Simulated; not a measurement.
## A computed series for BP: response to strain

Consider BP in the zinc blende structure (space group F-43m, No. 216; a = 4.5202 Å). Axes: x, y, z lie along the cube axes.

Strains are applied to the cell and any free atomic positions relax; under biaxial strain the out-of-plane vector relaxes too.

Method: PBEsol, spin-orbit coupling left out.

Notes on the quantities. energy relative to the base: free energy F.

| biaxial strain, plane normal [111], relaxed out of plane (%) | energy relative to the base (meV/atom) |
|---|---|
| 0 | 0.0 |
| 0.42 | 0.6 |
| 0.83 | ? |
| 1.25 | 5.0 |
| 1.67 | 8.8 |
| 2.08 | 13.5 |
| 2.5 | 19.4 |

Q: Fit ΔE = Aε² + Bε³ (ε in %) to the rows shown and predict the withheld row.

A: Least squares on the printed values gives A = 3.26 and B = -0.065 meV/atom (largest residual 0.0 meV/atom); this predicts 2.2 meV/atom, and the run gives 2.2 meV/atom, in agreement.

No phonon test of stability was made.
